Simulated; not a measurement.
NiBr2 (R-3m, No. 166) was calculated with PBE (plane waves, PAW).

Numerical settings: plane-wave cutoff 500 eV, spin-polarised start, scalar-relativistic PAW data made under PBE.

Computed at the level's own relaxed cell.

Problem. Estimate the equilibrium volume per atom, equilibrium lattice constant a and c axis length that the calculation returns.

Solution. 
- equilibrium volume per atom: 27.76 Å³/atom
- equilibrium lattice constant a: 3.688 Å
- c axis length: 21.209 Å

Note: the magnetic order was assumed, not searched for or taken from measurement; the volume lies 15 % above that of the published cell; the cell has widely spaced layers and the level no dispersion term, so their spacing and the moduli can rest on weak binding.
